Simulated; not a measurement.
Unnamed-code run on PbO (P4mm, 4 atoms in the cell): self-consistent single point.

Level of theory: PBE (plane waves, PAW; the unnamed code).

```
PbO
1.0
    3.99194     0.00000     0.00000
    0.00000     3.99194     0.00000
    0.00000     0.00000     5.03506
Pb O
2 2
Direct
  0.50000   0.00000   0.77493
  0.00000   0.50000   0.23500
  0.50000   0.50000   0.00000
  0.00000   0.00000   0.00000
```

Reference input (self-consistent single point, DFT, PBE, plane waves, default PAW files): basis.ecutwfc = 30.9 Ry; kpoints.mp_grid.grid = 6 6 5; hamiltonian.xc = pbe; hamiltonian.pseudopotentials = {kind: paw} (the program's default PAW files); scf.occupations.method = fermi_dirac; scf.occupations.width = 0.0015 Ry. This run's input differs from it in these lines:

Unnamed-code input:
```diff
@@ -13,3 +13,3 @@
 kpoints:
-  mp_grid: { grid: [6, 6, 5] }
+  mp_grid: { grid: [16, 16, 13] }
 hamiltonian:
```

Output (repeated stretches shortened):

```
SCF iter   1: F=—  HF=-24947.039287 eV  |F-HF|=—  |Δ(HF+E_count)|=         —  Δρ=1.69e-3  dr2=1.86e-3  ethr=1.77e-3  ⟨swp⟩=6.3  Hψ=34804  notcnv=0
all-band conjugate gradients solve this SCF's bands
preconditioner: auto → Resta (q_TF=auto, 2.429 Å⁻¹)
SCF iter   2: F=—  HF=-24947.040552 eV  |F-HF|=—  |Δ(HF+E_count)|=   1.26e-3  Δρ=8.01e-4  dr2=2.84e-4  ethr=4.64e-6  ⟨swp⟩=2.3  Hψ=17743  notcnv=0
SCF iter   3: F=—  HF=-24947.040720 eV  |F-HF|=—  |Δ(HF+E_count)|=   1.67e-4  Δρ=2.94e-4  dr2=4.88e-5  ethr=7.10e-7  ⟨swp⟩=2.1  Hψ=12481  notcnv=0
SCF iter   4: F=—  HF=-24947.040701 eV  |F-HF|=—  |Δ(HF+E_count)|=   1.91e-5  Δρ=1.19e-4  dr2=8.54e-6  ethr=1.22e-7  ⟨swp⟩=2.0  Hψ=10177  notcnv=0
SCF iter   5: F=—  HF=-24947.040703 eV  |F-HF|=—  |Δ(HF+E_count)|=   2.59e-6  Δρ=2.40e-5  dr2=5.62e-7  ethr=2.14e-8  ⟨swp⟩=2.0  Hψ=9825  notcnv=0
SCF iter   6: F=-24947.040704 eV  HF=-24947.040704 eV  |F-HF|=6.56e-8  |Δ(HF+E_count)|=   6.39e-7  Δρ=6.17e-6  dr2=5.20e-8  ethr=2.50e-10  ⟨swp⟩=7.2  Hψ=37099  notcnv=0
SCF 1 converged in 6 iterations: F = -24947.040704 eV  dr2 = 5.20e-8
Free energy (F): -24947.040704 eV
Internal energy: -24947.040704 eV  (E = F + TS)
E sigma→0 (E₀):  -24947.040704 eV
Fermi energy:    9.143426 eV
--- Forces (eV/Å), atoms counted from 1 ---
  atom   1  Pb     0.00000000     0.00000000    -0.95028139
  atom   2  Pb    -0.00000000     0.00000000     0.51379236
  atom   3  O     -0.00000000     0.00000000     0.21821047
  atom   4  O      0.00000000     0.00000000     0.21821047
--- Stress (GPa, compression-positive) ---
        5.341230       0.000000       0.000000
        0.000000       5.341230       0.000000
        0.000000       0.000000       5.007303
  P = ⅓ Tr σ = 5.2299 GPa (52.299 kbar)
  The stress holds the Pulay correction. Without it, at fixed plane waves, as pw.x and ABINIT print it: P = 4.9291 GPa
```

The run converged in 6 iterations. Against the reference run the free energy is nearly the same (within 1 meV/atom), the pressure stays at 5.23 GPa, the largest force stays at 0.950 eV/Å and the gap on the mesh goes from 1.389 to 1.376 eV.

The starting cell has typed, rounded lattice constants, without a prior relaxation at this level. Its lattice was rescaled by up to half a per cent. One atom was moved a little off its site on purpose. Spin-orbit coupling is off. With a pressure of about 5 GPa the cell is away from its equilibrium volume at this level. The unnamed code's pressure includes its estimate of the finite-basis (Pulay) stress.

Cost on one core of a shared machine: roughly 40 s.
